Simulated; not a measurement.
SrZn2As2 (P-3m1, No. 164, 5 atoms in the cell; start mp-7770), treated with dielectric-dependent PBEsol hybrid (plane waves, PAW).

Run with plane-wave cutoff 460 eV, 6×6×4 k mesh (along the axes of the cell as run), Fermi–Dirac smearing 0.01 eV, scalar-relativistic PAW data made under PBE.

Cell (relaxed with PBEsol):

```cif
data_As2SrZn2
_chemical_formula_sum 'Sr1 Zn2 As2'
_space_group_name_H-M_alt 'P 1'
_space_group_IT_number 1
_cell_length_a 4.18213
_cell_length_b 4.18213
_cell_length_c 7.18519
_cell_angle_alpha 90.000
_cell_angle_beta 90.000
_cell_angle_gamma 120.000
loop_
_space_group_symop_operation_xyz
  'x, y, z'
loop_
_atom_site_label
_atom_site_type_symbol
_atom_site_fract_x
_atom_site_fract_y
_atom_site_fract_z
_atom_site_occupancy
Sr1 Sr 0.00000 0.00000 0.00000 1
Zn1 Zn 0.66667 0.33333 0.37080 1
Zn2 Zn 0.33333 0.66667 0.62920 1
As1 As 0.66667 0.33333 0.72967 1
As2 As 0.33333 0.66667 0.27033 1
```

Problem. What does this level give for the band gap?

Solution. 
* **band gap**: 0.73 eV

Spin–orbit coupling is not included.

Computed values are for the static lattice.

Computing time: around 21 core-minutes (rough).

A start named mp-… is a Materials Project structure, which need not be a measured phase.
